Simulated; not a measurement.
Start from Bi in the A7 type structure (space group R-3m, No. 166; a = 4.473 Å, c = 11.280 Å (hexagonal axes)).

Level of theory: PBEsol-D3(BJ), no SOC.

One change was made to it. Results:

| quantity | base | after |
|---|---|---|
| density | 10.66 g/cm³ | 22.43 g/cm³ |
| shortest interatomic distance | 3.062 Å | 2.635 Å |
| band gap | zero | zero |

Problem. Name the change that was made.
(A) Bi → B
(B) Bi → P
(C) Bi → Os

Solution. C, Bi → Os. For comparison, the density in the other runs: Bi → B gives 2.76 g/cm³; Bi → P gives 3.72 g/cm³.

Spin-orbit coupling, missing from the scalar runs, can matter with Bi. No phonon test of stability was made. As relaxed here, Os is a hypothetical phase, not in the database extracts checked. For P in this form, whether it has been made was not checked. All final runs are without spin polarisation. On relaxing, Os became body-centred cubic (Im-3m) and B nearly simple cubic, so both left the A7 structure type. For B, the program warned that a D3 coordination switch lies within reach, so its dispersion energy is less smooth. Neither the A7 form of P nor the nearly simple cubic form of B is the element's structure at room temperature and ambient pressure.
